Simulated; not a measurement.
NaNbO3 (P4/mbm), PBEsol, rigid bands. Band gap 1.67 eV, N_c = 4.80e19 cm⁻³ and N_v = 2.69e20 cm⁻³ at 300 K, conductivity masses along x (a = (5.48, 0.00, 0.00) Å; b = (0.00, 5.48, 0.00) Å; c = (0.00, 0.00, 3.95) Å) of 0.594 mₑ (electrons) and 2.73 mₑ (holes). Take k_BT = 0.02585 eV.

Q: What thermal injection velocity √(2k_BT/πm) limits a ballistic channel along the direction named?

A: 6.98e6 cm/s for electrons and 3.26e6 cm/s for holes, a ratio of √(m_h/m_e) = 2.14, for dilute carriers.

Q: What built-in voltage has an abrupt junction with N_A = 1e16 and N_D = 1e17 cm⁻³, all dopants ionised?

A: V_bi = E_g/e − (k_BT/e) ln(N_c N_v/(N_A N_D)) = 1.67 − 0.02585 × 16.37 = 1.25 V, for the computed gap.

Q: A film of it is 5 nm thick, with its normal along the direction named. Estimate the confinement energies in an infinite well.

A: ħ²π²/(2m t²) = 0.376 eV·nm²/(m/mₑ × t²) gives 25.3 meV for electrons and 5.51 meV for holes, so the gap would widen to about 1.70 eV. Finite barriers and nonparabolic bands lower this, and with several valleys or bands the heaviest mass along the normal sets the lowest level, not this average.

Rigid bands with the computed gap; masses take one relaxation time for all states. Spin-orbit coupling is left out; where it splits the top of the valence band, N_v and the p-type Seebeck coefficient come out somewhat high without it.

Formula and space group known from diffraction (Crystallography Open Database), not checked to be the room-temperature form: NaNbO3 (P4/mbm).
